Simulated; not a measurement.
Input:

Host crystal: corundum, with a band gap (PBE, scalar-relativistic without spin-orbit coupling).

End structure of NH3 on the 1x1 (11-20) surface of corundum (cut with top plane 3 O), one in a 1x1 cell, started at the site 'top O #2':

```xyz
34
Lattice="5.1816 0.0000 0.0000 0.7189 7.0325 0.0000 0.0000 0.0000 26.0000" Properties=species:S:1:pos:R:3 pbc="T T T"
O      3.1299     5.2744     9.6760
O      4.7380     2.8166     9.9221
O      0.8030     0.6996     9.9221
Al     4.3965     4.4732    10.5591
Al     4.3281     1.1019    10.6601
Al     1.8634     6.0756    10.5591
Al     1.2130     2.4144    10.6601
O      5.0443     6.3322    11.2064
O      1.2156     4.2165    11.2064
O      2.7705     1.7581    11.4255
O      0.1797     1.7581    12.1927
O      2.4626     6.3542    12.3133
O      3.7973     4.1946    12.3133
Al     1.6090     1.0089    13.0943
Al     1.9828     4.5684    12.9385
Al     3.8942     2.4913    13.0474
Al     4.2802     5.9995    12.8870
O      2.0973     2.8268    13.6721
O      3.4286     0.6658    13.6665
O      0.5311     5.2792    13.7957
O      3.1108     5.2408    14.5601
O      4.6588     2.8063    14.7260
O      0.8560     0.7257    14.8234
Al     4.7265     4.6104    15.2292
Al     4.1215     0.9568    15.3498
Al     1.6808     5.9175    15.5769
Al     1.5307     2.5330    15.3980
O      5.0865     6.3208    16.0651
O      1.1202     4.1377    16.0910
O      2.8332     1.7409    16.3089
N      7.7232     6.4612    17.2656
H      8.5672     5.9389    17.5129
H      8.0724     7.4574    17.1083
H      7.0541     6.4113    18.0349
```

Slab: 34 atoms, 6.6 Å thick at the start under the adsorbate (thin: gaps and levels are the slab's own); k 4x3x1, smearing 0.01 eV, dipole-corrected; 13 atoms held, the rest relaxed; no symmetry held; no spin, no spin-orbit, no U. At the end it is bonded to Al. In D3-corrected PBE it is, or lies within 0.03 eV of, the lowest of the starts that converged.

A negative adsorption energy means that the adsorbate is more stable on the surface than in its reference.

**Question.** What is the computed highest filled level below the top vacuum level (PBE with D3(BJ) dispersion)?

**Answer.** 4.88 eV

**Question.** What adsorption energy against NH3(g) does PBE with D3(BJ) dispersion give?

**Answer.** -1.97 eV

**Question.** Estimate the change of the step from the bottom to the top vacuum level, against the clean slab that PBE with D3(BJ) dispersion returns for this input.

**Answer.** -2.05 eV

**Question.** Estimate the gap of the slab on its k-mesh that PBE with D3(BJ) dispersion returns for this input.

**Answer.** 3.17 eV
